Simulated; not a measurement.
```yaml
crystal:
  lattice:
    - [13.50000, 0.00000, 0.00000]
    - [0.00000, 13.50000, 0.00000]
    - [0.00000, 0.00000, 4.00752]
  atoms:
    - { symbol: Ti, position: [0.43097, 0.43097, 0.00000] }
    - { symbol: N, position: [0.41827, 0.41827, 0.50000] }
    - { symbol: N, position: [0.41827, 0.58173, 0.00000] }
    - { symbol: Ti, position: [0.43097, 0.56903, 0.50000] }
    - { symbol: N, position: [0.58173, 0.41827, 0.00000] }
    - { symbol: Ti, position: [0.56903, 0.43097, 0.50000] }
    - { symbol: Ti, position: [0.56903, 0.56903, 0.00000] }
    - { symbol: N, position: [0.58173, 0.58173, 0.50000] }
```

The numbers are results of PBE (plane waves to 420 eV, PAW), not measurements. Mesh 1×1×16. No spin polarisation, so a magnetic state wasn't tested. One-dimensional cell, images about 11 Å apart. A model structure. It keeps the symmetry and period of its start, so it need not be a minimum against all distortions. Buckling under compression is shut out by symmetry and the short period.

Question: Say what this body is, and give its properties.

Answer: Bare TiN wire along [100], square section, 8 atoms a period. An idealised model, cut from the bulk lattice.
- largest distance between nuclei across the axis = 3.12 Å
- energy over the bulk TiN = +872 meV/atom
- PBE gap = none (under 0.01 eV)
- crossings of the Fermi level between Γ and the zone edge (49 points) = 3, each for both spins (ideal conductance 3 × 2e²/h)
- work function (PBE) = 2.77 eV
- axial stiffness dF/dε = 144 nN
